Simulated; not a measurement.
This concerns the formation energy of the neutral 3 H_i + V_Al in Al2O3 (corundum, R-3c). Reaction: 16 Al2O3 (corundum) + 3/2 H2 (gas) → cell A + Al (fcc).

Cell A: a supercell of 80 sites of Al2O3 (corundum, R-3c) with one empty Al site amid 6 O; three times H off the lattice sites (1 O at 1.00 Å); the closest two of these centres are 1.2 Å apart, the farthest 2.1 Å; spin state with PBE: run without spin, k-point mesh 3×3×3.
```yaml
crystal:
  lattice:
    - [10.36226, -0.00087, -0.00059]
    - [5.89985, 8.51870, -0.00059]
    - [5.89985, 3.09025, 7.93843]
  atoms:
    - { symbol: Al, position: [0.07348, 0.07348, 0.07348] }
    - { symbol: Al, position: [0.42658, 0.42658, 0.42658] }
    - { symbol: Al, position: [0.17595, 0.17595, 0.17595] }
    - { symbol: Al, position: [0.32394, 0.32394, 0.32394] }
    - { symbol: O, position: [0.47116, 0.27693, 0.12592] }
    - { symbol: O, position: [0.02606, 0.22268, 0.37415] }
    - { symbol: O, position: [0.12592, 0.47116, 0.27693] }
    - { symbol: O, position: [0.37415, 0.02606, 0.22268] }
    - { symbol: O, position: [0.27693, 0.12592, 0.47116] }
    - { symbol: O, position: [0.22268, 0.37415, 0.02606] }
    - { symbol: Al, position: [0.07287, 0.07495, 0.57314] }
    - { symbol: Al, position: [0.43029, 0.42565, 0.92525] }
    - { symbol: Al, position: [0.17511, 0.17644, 0.67531] }
    - { symbol: Al, position: [0.32245, 0.31886, 0.82704] }
    - { symbol: O, position: [0.47115, 0.27975, 0.62617] }
    - { symbol: O, position: [0.02823, 0.22118, 0.87479] }
    - { symbol: O, position: [0.12625, 0.47151, 0.77685] }
    - { symbol: O, position: [0.37277, 0.03062, 0.72272] }
    - { symbol: O, position: [0.27824, 0.12200, 0.97325] }
    - { symbol: O, position: [0.22209, 0.37542, 0.52747] }
    - { symbol: Al, position: [0.07495, 0.57314, 0.07287] }
    - { symbol: Al, position: [0.42565, 0.92525, 0.43029] }
    - { symbol: Al, position: [0.17644, 0.67531, 0.17511] }
    - { symbol: Al, position: [0.31886, 0.82704, 0.32245] }
    - { symbol: O, position: [0.47151, 0.77685, 0.12625] }
    - { symbol: O, position: [0.03062, 0.72272, 0.37277] }
    - { symbol: O, position: [0.12200, 0.97325, 0.27824] }
    - { symbol: O, position: [0.37542, 0.52747, 0.22209] }
    - { symbol: O, position: [0.27975, 0.62617, 0.47115] }
    - { symbol: O, position: [0.22118, 0.87479, 0.02823] }
    - { symbol: Al, position: [0.07090, 0.57316, 0.57283] }
    - { symbol: Al, position: [0.42595, 0.92327, 0.92563] }
    - { symbol: Al, position: [0.16845, 0.67926, 0.67464] }
    - { symbol: Al, position: [0.32242, 0.82491, 0.82417] }
    - { symbol: O, position: [0.46349, 0.78377, 0.62838] }
    - { symbol: O, position: [0.02538, 0.72115, 0.87562] }
    - { symbol: O, position: [0.12326, 0.97226, 0.77785] }
    - { symbol: O, position: [0.36280, 0.54237, 0.72770] }
    - { symbol: O, position: [0.27776, 0.62413, 0.97332] }
    - { symbol: O, position: [0.22262, 0.87427, 0.52575] }
    - { symbol: Al, position: [0.57314, 0.07287, 0.07495] }
    - { symbol: Al, position: [0.92525, 0.43029, 0.42565] }
    - { symbol: Al, position: [0.67531, 0.17511, 0.17644] }
    - { symbol: Al, position: [0.82704, 0.32245, 0.31886] }
    - { symbol: O, position: [0.97325, 0.27824, 0.12200] }
    - { symbol: O, position: [0.52747, 0.22209, 0.37542] }
    - { symbol: O, position: [0.62617, 0.47115, 0.27975] }
    - { symbol: O, position: [0.87479, 0.02823, 0.22118] }
    - { symbol: O, position: [0.77685, 0.12625, 0.47151] }
    - { symbol: O, position: [0.72272, 0.37277, 0.03062] }
    - { symbol: Al, position: [0.57283, 0.07090, 0.57316] }
    - { symbol: Al, position: [0.92563, 0.42595, 0.92327] }
    - { symbol: Al, position: [0.67464, 0.16845, 0.67926] }
    - { symbol: Al, position: [0.82417, 0.32242, 0.82491] }
    - { symbol: O, position: [0.97332, 0.27776, 0.62413] }
    - { symbol: O, position: [0.52575, 0.22262, 0.87427] }
    - { symbol: O, position: [0.62838, 0.46349, 0.78377] }
    - { symbol: O, position: [0.87562, 0.02538, 0.72115] }
    - { symbol: O, position: [0.77785, 0.12326, 0.97226] }
    - { symbol: O, position: [0.72770, 0.36280, 0.54237] }
    - { symbol: Al, position: [0.57316, 0.57283, 0.07090] }
    - { symbol: Al, position: [0.92327, 0.92563, 0.42595] }
    - { symbol: Al, position: [0.67926, 0.67464, 0.16845] }
    - { symbol: Al, position: [0.82491, 0.82417, 0.32242] }
    - { symbol: O, position: [0.97226, 0.77785, 0.12326] }
    - { symbol: O, position: [0.54237, 0.72770, 0.36280] }
    - { symbol: O, position: [0.62413, 0.97332, 0.27776] }
    - { symbol: O, position: [0.87427, 0.52575, 0.22262] }
    - { symbol: O, position: [0.78377, 0.62838, 0.46349] }
    - { symbol: O, position: [0.72115, 0.87562, 0.02538] }
    - { symbol: Al, position: [0.92546, 0.92546, 0.92546] }
    - { symbol: Al, position: [0.66843, 0.66843, 0.66843] }
    - { symbol: Al, position: [0.82334, 0.82334, 0.82334] }
    - { symbol: O, position: [0.97055, 0.77761, 0.62444] }
    - { symbol: O, position: [0.52705, 0.72109, 0.87405] }
    - { symbol: O, position: [0.62444, 0.97055, 0.77761] }
    - { symbol: O, position: [0.87405, 0.52705, 0.72109] }
    - { symbol: O, position: [0.77761, 0.62444, 0.97055] }
    - { symbol: O, position: [0.72109, 0.87405, 0.52705] }
    - { symbol: H, position: [0.62073, 0.66134, 0.42546] }
    - { symbol: H, position: [0.66134, 0.42546, 0.62073] }
    - { symbol: H, position: [0.42546, 0.62073, 0.66134] }
```

Reference: Al (fcc, Fm-3m), 1 atom in the cell, k-point mesh 26×26×26 on the run's own vectors. Conventional cell: a = b = c = 4.0416 Å, α = β = γ = 90.00°.

Reference: Al2O3 (corundum, R-3c), 80 atoms in the cell, the relaxed perfect crystal repeated, atoms not moved again, k-point mesh 3×3×3 on the run's own vectors.

Reference: an isolated H2 molecule (singlet) in a box of 11 × 11 × 13 Å.

All numbers come from an electronic-structure code, plane waves with PAW, the program's default PAW set, cutoff 420 eV, 500 eV for r2SCAN. The structures are at rest with PBE, within the held lattices; other levels are single points on them. HSE06 runs on coarser k-point meshes, mended by the PBE difference between the two meshes. Some cells are metallic or hold partly filled levels, where a hybrid on a coarse mesh is less sure. Neutral cells; Fermi-Dirac smearing of at most 0.10 eV in the solids, energies taken to zero width. The lattices are those relaxed with PBE, so at other levels the solids can be strained, which adds to the spread. Larger cells are relaxed from a start prepared with the learned potential CHGNet, on a coarser mesh till forces fall under 0.03 eV/Å, which some starts already meet. A dispersion term (D3(BJ), or D4 for r2SCAN) was computed beside these levels and is taken off wherever the name lacks it. Nuclei at rest; no vibrational terms. The structures are the rest points that the relaxations reached, not proven lowest. Values are for these cell sizes. The three H sit inside the Al vacancy, so the cell holds one compact complex, and the value includes their binding to the vacancy. The value holds for the reservoirs listed; other chemical potentials shift it. Cell A has symmetry R3 within 0.02 Å and got no random move, so less symmetric positions, which may lie lower, weren't tried.

Estimate the value that r2SCAN returns for this input.

4.93 eV, for 16 Al2O3 (corundum) + 3/2 H2 (gas) → cell A + Al (fcc).

What do the other levels give, and how wide is the spread?


```json
[
 {"Functional": "HSE06", "value (eV)": "4.66", "less r2SCAN": "-0.27"}
]
```

The levels shown span 0.27 eV, from HSE06 (4.66) to r2SCAN (4.93).
